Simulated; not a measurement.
The starting structures come from a database of crystals and need not be the phases stable at ambient conditions.

## Evanescent states of SrHfO3 (P4mm, not sure to be the ambient phase, 5 atoms a cell, 14.2 Å³ an atom, -4 GPa at this level) along the normal of (110)

These are PBEsol (plane waves, PAW) values and carry that method's errors.

The gap is the functional's own, uncorrected, and κ follows it; spin-orbit coupling is left out.

Energies count from the valence-band top; κ is the least over a 8×6 mesh across the current.

```tsv
E (eV)	κ (1/Å)	where
0.09	0.162	off Γ
0.27	0.201	Γ
0.45	0.224	Γ
0.63	0.242	Γ
0.81	0.256	Γ
0.99	?	Γ
1.17	?	Γ
1.35	?	Γ
1.53	?	Γ
1.71	?	Γ
1.89	?	Γ
2.07	?	Γ
2.25	?	Γ
2.43	?	Γ
2.61	?	Γ
2.79	0.241	Γ
2.97	0.224	Γ
3.15	0.201	Γ
3.33	0.170	Γ
3.51	0.124	Γ
```

Some entries are withheld; supply them.


- 0.99, κ (1/Å): 0.267
- 1.17, κ (1/Å): 0.275
- 1.35, κ (1/Å): 0.281
- 1.53, κ (1/Å): 0.284
- 1.71, κ (1/Å): 0.285
- 1.89, κ (1/Å): 0.283
- 2.07, κ (1/Å): 0.280
- 2.25, κ (1/Å): 0.274
- 2.43, κ (1/Å): 0.266
- 2.61, κ (1/Å): 0.255
